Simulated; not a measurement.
**What biaxial strain −0.42 %, plane normal [111], relaxed out of plane does to HfO2**

Consider HfO2 in the fluorite structure (space group Fm-3m, No. 225; a = 5.001 Å). Axes: x, y, z lie along the cube axes.

Perturbation: biaxial strain −0.42 %, plane normal [111], relaxed out of plane (Cartesian); in-plane vectors clamped, the third vector and the atoms free.

All numbers come from an electronic-structure code, LDA, PAW, cutoff 420 eV, no spin-orbit coupling. k-mesh 11×11×11 (Γ-centred); smearing 0.05 eV (Fermi–Dirac).

| quantity | base | changed | shift |
|---|---|---|---|
| volume per atom | 10.42 Å³ | 10.39 Å³ | -0.03 Å³ |
| space group | Fm-3m (No. 225) | R-3m (No. 166) | – |
| shortest interatomic distance | 2.166 Å | 2.160 Å | -0.0054 Å |
| energy relative to the base (free energy F) | 0 meV/atom | +0.3 meV/atom | +0.3 meV/atom |
| pressure (mean of the normal stresses, compression positive) | 0.00 GPa | 0.94 GPa | +0.94 GPa |
| band gap | 3.66 eV | 3.67 eV | +0.01 eV |
| gap character | direct at X | direct at F (the cubic cell's X) | – |
| electron mass | 1.1 mₑ along k, 0.68 mₑ across (at X) | 1.1 mₑ along k, 0.68 mₑ across (at F) | – |
| out-of-plane strain | – | +0.51 % | – |
| mean in-plane stress (compression positive) | – | +1.4 GPa | – |

Final structure (turned so that z lies along the plane normal):

```
CELL_PARAMETERS angstrom
      3.52141     0.00000     0.00000
      1.76071     3.04963     0.00000
      1.76071    -1.01654     2.90215
ATOMIC_POSITIONS crystal
  Hf 0.00000 0.00000 0.00000
  O  0.50101 0.24949 0.74848
  O  0.49899 0.75051 0.25152
```

Spin-orbit coupling, missing from the scalar runs, can matter with Hf. Effective masses come from finite differences of ±0.01 Å⁻¹. Along k means along the line from Γ to the band edge. Whether these cells are dynamically stable was not tested. This is not the structure that HfO2 has at room temperature and ambient pressure. k-point labels follow each cell's own Brillouin zone.
